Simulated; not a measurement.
A run: Mo with a change (P = 100 GPa); PBE, without spin-orbit coupling.

Input:

Input:
```yaml
crystal:
  lattice:
    - [-1.4817250093, 1.4817250093, 1.4817250093]
    - [1.4817250093, -1.4817250093, 1.4817250093]
    - [1.4817250093, 1.4817250093, -1.4817250093]
  atoms:
    - { symbol: Mo, position: [0, 0, 0] }
basis: { ecutwfc: 420, ecutrho_ratio: 4, xc_grid: 2, fft_grid_basis: typed }
kpoints: { mp_grid: { grid: [21, 21, 21] } }
hamiltonian:
  xc: pbe
  dispersion: none
  pseudopotentials: { kind: paw }
scf: { occupations: { method: fermi_dirac, width: 0.05 } }
relax: { f_tol: 0.01, max_steps: 60, cell: { stress_tol: 0.02, p_target: 100 } }
output: { forces: true, stress: true }
checkpoint: { write: state.ck, write_every: 1000 }
```

Output (explanatory and most iteration lines left out):

```
Relaxation: its limit of steps is 60 (relax.max_steps)
Pseudopotential: Mo, paw, valence charge 14
Crystal: 1 atoms, lattice volume = 13.013 Å³
Basis set: ecut = 420 eV, 249 PW (Γ), exchange–correlation on 36×36×36 points (8 copies of the dense FFT grid, shifted against one another)
Bands: 11, of which v1, the nominal top of the filled ones, is band 7 counted from 1 (6 counted from 0)
Symmetry: 48 space group operations
Space group: Im-3m (ITA 229), of the structure as read, at distance tolerance 2.4e-5 Å
k-points: 286 of 9261
Functional: x = pbe(κ = 0.804, μ = 0.2195149727645171), c = pbe(β = 0.06672455060314922)
SCF iter   1: F=—  HF=-4955.470818 eV  |F-HF|=—  |Δ(HF+E_count)|=         —  Δρ=5.96e-3  dr2=1.26e-3  ethr=1.77e-3  ⟨swp⟩=5.0  Hψ=18625  notcnv=0
SCF iter   2: F=—  HF=-4955.470832 eV  |F-HF|=—  |Δ(HF+E_count)|=   1.47e-5  Δρ=2.89e-3  dr2=2.71e-4  ethr=8.97e-6  ⟨swp⟩=1.9  Hψ=6021  notcnv=0
SCF 1 converged in 6 iterations: F = -4955.470855 eV  dr2 = 1.16e-9
relax step   1: F+E_penalty+E_count = -4955.47085487 eV  Δ(F+E_penalty+E_count) = +0.000e0 eV  max|allowed force component| = 0.000e0 eV/Å  Δτ_max = 0.0000 Å  P = +75.010 GPa  Ω = 13.013 Å³  (6 SCF iters, dr2 threshold 1.00e-7 eV, accepted)
[... steps on the carried basis left out ...]
relax step   6: F+E_penalty+E_count = -4955.16800630 eV  Δ(F+E_penalty+E_count) = +2.992e-4 eV  max|allowed force component| = 0.000e0 eV/Å  Δτ_max = 0.0000 Å  P = +100.010 GPa  Ω = 12.456 Å³  stress off target by 1.04e-2 GPa  SCF on the basis re-selected at this cell (its energy is not comparable with the rows above)  (5 SCF iters)
SCF converged after 5 iterations
Free energy (F): -4955.168006 eV
Internal energy: -4955.162273 eV  (E = F + TS)
E sigma→0 (E₀):  -4955.165140 eV
Entropy (-TS):   -0.005733 eV (-5.733 meV/atom)
Fermi energy:    27.364081 eV
--- Forces (eV/Å), atoms counted from 1 ---
  atom   1  Mo     0.00000000     0.00000000    -0.00000000
--- Stress (GPa, compression-positive) ---
      100.010374      -0.000000       0.000000
        0.000000     100.010374      -0.000000
       -0.000000       0.000000     100.010374
  P = ⅓ Tr σ = 100.0104 GPa (1000.104 kbar)
--- Relaxed structure (5 steps of the walk, 4 accepted, 1 SCFs on fresh bases) ---
  cell:  # Å, volume = 12.4556 Å³
    - [-1.4602771195985813, 1.4602771195985813, 1.4602771195985813]
    - [1.4602771195985813, -1.4602771195985813, 1.4602771195985813]
    - [1.4602771195985813, 1.4602771195985813, -1.4602771195985813]
  atoms:
    - { symbol: Mo, position: [0.0, 0.0, 0.0] }
```

Each relaxation kept the symmetry of its starting cell; stability was not tested. Real molybdenum is still bcc at this pressure at room temperature, as in this run.
